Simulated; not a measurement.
TeO2 (Pbca, No. 61) was calculated with LDA (PAW).

Run with plane-wave cutoff 520 eV, 6×6×4 k mesh (along the axes of the cell as run), Fermi–Dirac smearing 0.01 eV, scalar-relativistic PAW data made under PBE.

The cell is scaled about its equilibrium volume:

Shape and atoms are relaxed at each volume.

```tsv
V (Å³/atom)	P (GPa)	direct gap at Γ (eV)
13.733	2.41	2.062
14.019	1.10	2.039
14.305	-0.01	2.038
14.591	-0.91	2.051
14.878	-1.62	2.071
```

The gap at Γ does not follow one straight line over these volumes.

Note: the volume lies 7 % below that of the published cell.

Spin–orbit coupling is not included.
